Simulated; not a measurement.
Base system: PbI2 in the CdI2 type structure (space group P-3m1, No. 164; a = 4.5599 Å, c = 7.0539 Å). Axes: x lies along a and z along c of the hexagonal cell.

The values are results of r2SCAN+rVV10/PAW, without spin-orbit coupling, not measurements.

Strains are applied to the cell and any free atomic positions relax; under biaxial strain the out-of-plane vector relaxes too.

One change was made to it. Results:

The shortest interatomic distance increases by 0.0065 Å, from 3.236 Å to 3.242 Å; the band gap goes up by 0.09 eV, from 2.58 eV to 2.67 eV.

Which change produced these results?
A) isotropic strain +3.58 %
B) tensor shear ε_xy = −0.69 %
C) biaxial strain +0.91 %, plane normal [001], relaxed out of plane
D) uniaxial strain ε_zz = +2.49 %

D, uniaxial strain ε_zz = +2.49 %. For comparison, the band gap in the other runs: isotropic strain +3.58 % gives 2.61 eV; tensor shear ε_xy = −0.69 % gives 2.58 eV; biaxial strain +0.91 %, plane normal [001], relaxed out of plane gives 2.57 eV.

With I and Pb present, leaving out spin-orbit coupling can change the band edges. Whether these cells are dynamically stable was not tested.
